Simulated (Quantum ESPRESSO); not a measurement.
A self-consistent single point of Sr3Sn3Au8 (C2/m, 14 atoms in the cell) with Quantum ESPRESSO

Computed with LDA (PZ), GBRV 1.5 ultrasoft (LDA) pseudopotentials (plane waves; Quantum ESPRESSO).

This input was run:

```fortran
&CONTROL
 calculation = 'scf'
 outdir = './work'
 pseudo_dir = './'
 tprnfor = .true.
 tstress = .true.
/
&SYSTEM
 ibrav = 0
 nat = 14
 ntyp = 3
 ecutwfc = 40
 ecutrho = 320
 occupations = 'smearing'
 smearing = 'methfessel-paxton'
 degauss = 0.0099958
/
&ELECTRONS
 conv_thr = 1.0d-10
 mixing_beta = 0.7
/
ATOMIC_SPECIES
Sr    87.6200  sr_lda_v1.uspp.F.UPF
Sn   118.7100  sn_lda_v1.4.uspp.F.UPF
Au   196.9666  au_lda_v1.uspp.F.UPF
CELL_PARAMETERS {angstrom}
   8.65724500    -2.38788000     0.00000000
   8.65724500     2.38788000     0.00000000
  -5.51197100     0.00000000     8.20574000
ATOMIC_POSITIONS {bohr}
Sr   15.28071884    0.00000000   11.25546652
Sr    7.02280966    0.00000000    4.25113473
Sr    0.00000000    0.00000000    0.00000000
Sn   -5.20805780    0.00000000    7.75330062
Sn    3.66262159    0.00000000   10.57937870
Sn   18.64090690    0.00000000    4.92722255
Au   27.02412478    0.00000000    2.28598316
Au   -4.72059629    0.00000000   13.22061809
Au    0.08132162    0.00000000    6.55076370
Au   22.22220687    0.00000000    8.95583755
Au    8.98220591    0.00000000   10.81120239
Au   13.32132259    0.00000000    4.69539886
Au   21.26276274    0.00000000    0.45899540
Au    1.04076576    0.00000000   15.04760585
K_POINTS {automatic}
4 4 3  0 0 0
```

Output (repeated stretches shortened):

```
     Message from routine setup:
     using ibrav=0 with symmetry is DISCOURAGED, use correct ibrav instead
     G-vector sticks info
     --------------------
     sticks:   dense  smooth     PW     G-vecs:    dense   smooth      PW
     Sum        3773    1883    551               221261    78241   12563

     bravais-lattice index     =            0
     lattice parameter (alat)  =      16.9707  a.u.
     unit-cell volume          =    2289.4784 (a.u.)^3
     number of atoms/cell      =           14
     number of atomic types    =            3
     number of electrons       =       160.00
     number of Kohn-Sham states=           96
     kinetic-energy cutoff     =      40.0000  Ry
     charge density cutoff     =     320.0000  Ry
     scf convergence threshold =      1.0E-10
     mixing beta               =       0.7000
     number of iterations used =            8  plain     mixing
     Exchange-correlation= SLA  PZ   NOGX NOGC
                           (   1   1   0   0   0   0   0)

     crystal axes: (cart. coord. in units of alat)
               a(1) = (   0.964002  -0.265895   0.000000 )
               a(2) = (   0.964002   0.265895   0.000000 )
               a(3) = (  -0.613769   0.000000   0.913726 )

     reciprocal axes: (cart. coord. in units 2 pi/alat)
               b(1) = (  0.518671 -1.880439  0.348403 )
               b(2) = (  0.518671  1.880439  0.348403 )
               b(3) = ( -0.000000  0.000000  1.094420 )

     ./sr_lda_v1.uspp.F.UPF
     Pseudo is Ultrasoft + core correction, Zval = 10.0
     Using radial grid of  883 points,  6 beta functions with:
     Q(r) pseudized with  6 coefficients,  rinner =    1.400   1.400   1.400
                                                       1.400   1.400

     ./sn_lda_v1.4.uspp.F.UPF
     Pseudo is Ultrasoft + core correction, Zval = 14.0
     Using radial grid of  891 points,  6 beta functions with:
   [... lines left out ...]
         8        Au     tau(   8) = (  -0.2781610   0.0000000   0.7790244  )
         9        Au     tau(   9) = (   0.0047919   0.0000000   0.3860035  )
        10        Au     tau(  10) = (   1.3094427   0.0000000   0.5277224  )
        11        Au     tau(  11) = (   0.5292762   0.0000000   0.6370497  )
        12        Au     tau(  12) = (   0.7849584   0.0000000   0.2766762  )
        13        Au     tau(  13) = (   1.2529075   0.0000000   0.0270463  )
        14        Au     tau(  14) = (   0.0613271   0.0000000   0.8866796  )

     number of k points=    17  Methfessel-Paxton smearing, width (Ry)=  0.0100
                       cart. coord. in units 2pi/alat
        k(    1) = (   0.0000000   0.0000000   0.0000000), wk =   0.0416667
        k(    2) = (   0.0000000   0.0000000   0.3648067), wk =   0.0833333
        k(    3) = (   0.1296678   0.4701098   0.0871006), wk =   0.1666667
   [... 14 lines left out ...]

     Dense  grid:   221261 G-vectors     FFT dimensions: ( 100, 100, 108)

     Smooth grid:    78241 G-vectors     FFT dimensions: (  72,  72,  75)

     Initial potential from superposition of free atoms

     starting charge     156.9181, renormalised to     160.0000

     negative rho (up, down):  1.946E-01 0.000E+00
     Self-consistent Calculation

     iteration #  1     ecut=    40.00 Ry     beta= 0.70
     Davidson diagonalization with overlap
     ethr =  1.00E-02,  avg # of iterations =  2.7

     negative rho (up, down):  1.921E-01 0.000E+00

     total energy              =   -1599.83862987 Ry
     estimated scf accuracy    <      10.60175270 Ry

     iteration #  2     ecut=    40.00 Ry     beta= 0.70
     Davidson diagonalization with overlap
     ethr =  6.63E-03,  avg # of iterations =  6.0

     negative rho (up, down):  1.923E-01 0.000E+00

     total energy              =   -1582.94121049 Ry
     estimated scf accuracy    <     207.10782920 Ry

     iteration #  3     ecut=    40.00 Ry     beta= 0.70
     Davidson diagonalization with overlap
     ethr =  6.63E-03,  avg # of iterations =  4.5

     negative rho (up, down):  1.927E-01 0.000E+00

     total energy              =   -1606.08457635 Ry
     estimated scf accuracy    <       9.32285171 Ry

   [... 15 blocks of this kind left out ...]

     iteration # 19     ecut=    40.00 Ry     beta= 0.70
     Davidson diagonalization with overlap
     ethr =  1.69E-13,  avg # of iterations =  4.0

     negative rho (up, down):  1.972E-01 0.000E+00

     total energy              =   -1607.17762520 Ry
     estimated scf accuracy    <          1.7E-10 Ry

     iteration # 20     ecut=    40.00 Ry     beta= 0.70
     Davidson diagonalization with overlap
     ethr =  1.05E-13,  avg # of iterations =  2.0

     negative rho (up, down):  1.972E-01 0.000E+00
     End of self-consistent calculation

          k = 0.0000 0.0000 0.0000 (  9739 PWs)   bands (ev):

   -24.6756 -24.2309 -24.2305 -10.3816 -10.3729 -10.3713 -10.3504 -10.3474
   -10.3469 -10.3452 -10.3408 -10.3375 -10.3370 -10.3261 -10.3207 -10.3189
   -10.3121 -10.3059  -6.7349  -6.7070  -6.7067  -6.3528  -6.3444  -6.3180
    -6.2999  -6.2985  -6.2977   1.3454   2.6437   2.6628   4.3398   4.7452
     5.2637   5.6484   5.6627   5.6725   5.7702   5.7838   5.8391   5.8708
     5.8884   5.9102   5.9911   6.0197   6.0617   6.1493   6.1829   6.2225
     6.3489   6.5008   6.5388   6.5506   6.7461   6.7949   6.8629   6.9126
     7.0395   7.0979   7.1186   7.1840   7.2243   7.2546   7.2638   7.2806
     7.4107   7.4374   7.5932   7.6254   7.7997   7.9009   7.9885   8.0392
     8.1014   8.1774   9.6200   9.7149  10.4886  10.5594  11.4746  11.4904
    12.0189  12.0932  12.3861  12.4004  12.5248  12.5928  13.0458  13.0649
    13.2159  13.8092  13.9597  14.2535  14.5262  14.7352  14.7844  14.9781

          k = 0.0000 0.0000 0.3648 (  9768 PWs)   bands (ev):

   -24.6756 -24.2309 -24.2306 -10.3816 -10.3729 -10.3713 -10.3506 -10.3474
   -10.3469 -10.3451 -10.3409 -10.3375 -10.3373 -10.3261 -10.3208 -10.3190
   -10.3120 -10.3055  -6.7349  -6.7071  -6.7067  -6.3514  -6.3454  -6.3153
    -6.3034  -6.2994  -6.2969   1.4622   2.4973   2.6216   4.3776   4.7211
     5.1225   5.6499   5.6803   5.6958   5.7218   5.7859   5.8152   5.8405
     5.9865   5.9959   6.0287   6.0977   6.1175   6.1434   6.1903   6.2535
     6.3711   6.4071   6.4381   6.5763   6.7187   6.7200   6.8051   6.9332
     6.9759   7.0246   7.1012   7.1629   7.2090   7.2154   7.3327   7.3935
     7.3948   7.4435   7.6543   7.6550   7.8843   7.9191   7.9434   8.0517
     8.4174   8.5314   9.0731  10.2857  10.3234  10.5949  10.8018  11.2284
    11.5169  11.9192  12.0621  12.3067  12.6172  13.1460  13.3833  13.4642
    13.7066  13.8390  14.0311  14.5534  14.6347  14.7170  14.9244  15.1983

   [... 15 blocks of this kind left out ...]

     the Fermi energy is    10.8319 ev

!    total energy              =   -1607.17762520 Ry
   [... lines left out ...]
     atom    3 type  1   force =     0.00000000    0.00000000    0.00000000
     atom    4 type  2   force =     0.00000000    0.00000000    0.00000000
     atom    5 type  2   force =    -0.00217792    0.00000000   -0.00242749
     atom    6 type  2   force =     0.00217792    0.00000000    0.00242749
     atom    7 type  3   force =     0.00396634    0.00000000    0.00120344
     atom    8 type  3   force =    -0.00396634    0.00000000   -0.00120344
     atom    9 type  3   force =    -0.00258619    0.00000000   -0.00106532
     atom   10 type  3   force =     0.00258619    0.00000000    0.00106532
     atom   11 type  3   force =     0.00328847    0.00000000    0.00348314
     atom   12 type  3   force =    -0.00328847    0.00000000   -0.00348314
     atom   13 type  3   force =    -0.00318086    0.00000000   -0.00740520
     atom   14 type  3   force =     0.00318086    0.00000000    0.00740520

     Total force =     0.017220     Total SCF correction =     0.000042

     negative rho (up, down):  1.972E-01 0.000E+00
          total   stress  (Ry/bohr**3)                   (kbar)     P=      -72.02
  -0.00045370   0.00000000   0.00000822          -66.74        0.00        1.21
   0.00000000  -0.00052248   0.00000000            0.00      -76.86        0.00
   0.00000822   0.00000000  -0.00049260            1.21        0.00      -72.46

   JOB DONE.
```

The run converged in 20 iterations.

The starting cell comes from a database of computed structures (which also holds hypothetical and non-ambient phases and stackings), without a prior relaxation at this level. With a pressure of about -7 GPa the cell is away from its equilibrium volume at this level.

Cost on one core of a shared machine: roughly 30 min.
